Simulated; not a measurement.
Consider this model of molten Si51N54. The frame is taken from the liquid, at a set temperature of 3300 K (mean kinetic temperature of the stretch 3400 K), run with the CHGNet potential and a short-range wall. N atoms were pushed apart under 1.9 Å during the dynamics, to hinder bonds among them. The volume is set by the preparation, not predicted. It is a model cell: composition and starting density were chosen by hand, and all elements were melted together. Formal charges leave 42 electrons over. Levels lie close to the Fermi energy in this frame, and no moments were tried. The stretch lasted under a few ps.

```
N18Si17
1.0
   10.55585     0.00000     0.00000
    0.00000    10.55585     0.00000
    0.00000     0.00000    10.55585
Si N
51 54
Direct
  0.15960   0.41531   0.70638
  0.65368   0.47510   0.44987
  0.38123   0.55396   0.53289
  0.40020   0.46901   0.99039
  0.68830   0.87862   0.10117
  0.05142   0.23893   0.39389
  0.83897   0.79409   0.72849
  0.18861   0.81572   0.39260
  0.98732   0.93985   0.83236
  0.45984   0.79795   0.15316
  0.74535   0.01004   0.85231
  0.95411   0.28806   0.68408
  0.74711   0.45917   0.21632
  0.28684   0.25543   0.00950
  0.95581   0.54112   0.13101
  0.60899   0.65804   0.90301
  0.29964   0.59438   0.75964
  0.93909   0.45371   0.42607
  0.80827   0.77083   0.39368
  0.35940   0.91653   0.66203
  0.30559   0.81129   0.91039
  0.98592   0.58977   0.66316
  0.16100   0.79279   0.58069
  0.03975   0.27509   0.96330
  0.40592   0.31577   0.74632
  0.91256   0.81638   0.99189
  0.31531   0.65614   0.21867
  0.10620   0.04780   0.02763
  0.37671   0.12452   0.44235
  0.70114   0.52227   0.64001
  0.98865   0.94669   0.24684
  0.87764   0.09403   0.18270
  0.22200   0.08618   0.23664
  0.60214   0.12743   0.20642
  0.14327   0.42270   0.24397
  0.13829   0.09692   0.74174
  0.50048   0.30483   0.53946
  0.26928   0.41319   0.45124
  0.03155   0.63358   0.84881
  0.84415   0.42423   0.92562
  0.73917   0.30328   0.78398
  0.52769   0.42466   0.25224
  0.46923   0.74556   0.49012
  0.13864   0.65269   0.01934
  0.96849   0.82379   0.50770
  0.61604   0.57717   0.10995
  0.55646   0.07513   0.66747
  0.75450   0.20207   0.46434
  0.49318   0.93393   0.32512
  0.62273   0.23147   0.02541
  0.47769   0.03531   0.94438
  0.62675   0.18575   0.58747
  0.73148   0.15449   0.13124
  0.45566   0.59978   0.88443
  0.68944   0.35581   0.31408
  0.58539   0.61750   0.42827
  0.42196   0.77702   0.63180
  0.10523   0.56104   0.18738
  0.45965   0.86335   0.00385
  0.68494   0.42088   0.90364
  0.85021   0.54479   0.57052
  0.84861   0.43734   0.07831
  0.22883   0.68732   0.84659
  0.11605   0.41387   0.40539
  0.90487   0.31440   0.41262
  0.57589   0.96361   0.19283
  0.89412   0.55295   0.29173
  0.59144   0.01012   0.81762
  0.00785   0.14952   0.62377
  0.15038   0.34614   0.07169
  0.37359   0.31849   0.89464
  0.71657   0.17814   0.89212
  0.94739   0.28164   0.84156
  0.48635   0.61567   0.17026
  0.85835   0.91297   0.13727
  0.51580   0.39479   0.09477
  0.25241   0.62646   0.60884
  0.40862   0.11167   0.27862
  0.22853   0.11049   0.08877
  0.84890   0.98519   0.73577
  0.15580   0.15829   0.88354
  0.47189   0.00301   0.51254
  0.75778   0.86929   0.93044
  0.43292   0.19184   0.66791
  0.00846   0.51385   0.94399
  0.94422   0.67579   0.05568
  0.66447   0.72352   0.02851
  0.67747   0.63253   0.75766
  0.46363   0.47094   0.66453
  0.21285   0.98949   0.59563
  0.41654   0.32700   0.40801
  0.20440   0.18698   0.38900
  0.30283   0.95579   0.81756
  0.96697   0.14692   0.05950
  0.26922   0.67261   0.36069
  0.46869   0.17504   0.04936
  0.26676   0.34693   0.64901
  0.79770   0.80869   0.55033
  0.29930   0.72988   0.06874
  0.06437   0.41172   0.59667
  0.90606   0.88392   0.36032
  0.03943   0.67192   0.54009
  0.13542   0.89431   0.26954
  0.00988   0.80646   0.72166
  0.96328   0.10747   0.29932
```

Computed with PBE, scalar-relativistic without spin-orbit coupling (plane waves to 420 eV, PAW). Sampling: the zone centre alone; Fermi-Dirac width 0.1 eV; no spin polarisation. One k-point is coarse where levels lie close to the Fermi energy, as here: forces can move by some tenths of an eV/Å on a denser mesh.

Task: What static pressure (without the ions' kinetic part) does the frame have on this sampling and cutoff?

Result: 14.59 GPa

Task: Give the forces on the atoms.

Result: 
```csv
atom,Fx,Fy,Fz
Si1,-1.62,5.73,8.35
Si2,-1.28,-1.70,-1.59
Si3,0.55,1.73,1.56
Si4,0.22,1.30,-0.85
Si5,2.41,-0.73,-1.71
Si6,-1.68,-2.27,1.14
Si7,-2.29,0.62,-2.61
Si8,2.40,-1.30,-2.85
Si9,1.71,0.74,-2.26
Si10,-0.92,0.35,-1.52
Si11,0.24,1.91,0.70
Si12,-0.17,0.03,-3.32
Si13,6.17,2.55,-1.16
Si14,-2.79,-2.64,1.00
Si15,0.53,0.94,1.67
Si16,-1.76,-2.66,-6.12
Si17,4.45,-4.45,-2.60
Si18,1.43,9.91,2.36
Si19,-6.54,-3.03,-2.21
Si20,-1.87,2.62,-0.73
Si21,3.47,2.31,2.78
Si22,-1.44,-3.16,-4.75
Si23,-0.12,-1.00,4.95
Si24,2.34,-2.45,3.70
Si25,-3.18,5.37,-2.16
Si26,-1.12,1.43,0.90
Si27,0.83,-3.11,-3.74
Si28,-5.00,-1.53,-3.87
Si29,-1.84,1.08,-0.88
Si30,0.73,0.79,3.19
Si31,2.64,-3.62,1.10
Si32,-6.25,4.70,-9.67
Si33,3.25,-0.77,6.69
Si34,-4.87,-0.86,5.47
Si35,4.02,-1.80,-4.13
Si36,-2.00,-3.59,-5.42
Si37,3.00,0.56,2.75
Si38,1.66,-3.17,-0.24
Si39,-0.67,2.87,-1.48
Si40,2.72,1.59,-0.50
Si41,-1.72,-0.99,-1.39
Si42,-2.46,-1.56,2.59
Si43,2.85,-0.47,-4.26
Si44,1.81,-0.79,4.54
Si45,-0.77,1.39,1.85
Si46,3.17,0.20,-2.41
Si47,-3.31,-1.23,0.16
Si48,-0.25,-0.60,-1.17
Si49,-2.83,-0.96,3.89
Si50,1.79,3.59,-3.64
Si51,-1.50,-3.79,-0.57
N52,5.69,4.18,-3.09
N53,1.36,0.96,-0.75
N54,-0.85,-1.26,0.70
N55,-3.07,-0.98,2.12
N56,-0.89,0.99,0.92
N57,1.26,1.09,2.85
N58,0.68,3.03,-2.50
N59,-0.67,3.57,-2.76
N60,0.33,-1.43,-1.17
N61,-0.17,-1.48,0.21
N62,-1.20,-2.10,4.87
N63,-4.53,4.06,3.39
N64,-2.83,-0.36,-1.56
N65,-2.16,-8.07,0.30
N66,4.22,-0.37,-1.43
N67,-2.24,-2.19,0.45
N68,-4.58,-0.22,-2.41
N69,2.26,0.37,0.36
N70,1.17,-0.79,0.32
N71,0.62,2.81,1.59
N72,0.20,0.49,-0.03
N73,-3.31,2.82,0.43
N74,-6.54,4.10,3.68
N75,0.34,1.93,0.21
N76,1.90,-0.82,-1.10
N77,-0.50,0.12,0.89
N78,-1.11,-3.72,1.74
N79,4.62,1.94,0.33
N80,0.24,-1.76,0.21
N81,0.47,3.32,3.89
N82,-0.13,0.53,0.13
N83,0.06,1.93,1.80
N84,0.72,-3.73,-0.77
N85,0.00,-4.37,-0.57
N86,-1.01,5.54,0.42
N87,0.35,-2.57,4.97
N88,1.60,2.04,0.24
N89,0.92,-2.28,-0.62
N90,1.24,-1.10,1.57
N91,-0.90,-1.37,-1.19
N92,0.54,-2.48,-1.97
N93,1.79,-1.10,1.81
N94,2.11,0.79,-2.75
N95,-0.42,1.76,1.89
N96,2.12,-3.35,-1.69
N97,8.30,-5.80,-4.37
N98,2.10,0.05,2.42
N99,-3.82,-0.74,0.93
N100,-9.50,1.02,-0.15
N101,1.17,-1.33,3.10
N102,0.63,1.97,-2.81
N103,1.98,3.02,-1.78
N104,1.45,0.82,0.35
N105,3.85,0.50,4.86
```
(forces in eV/Å)
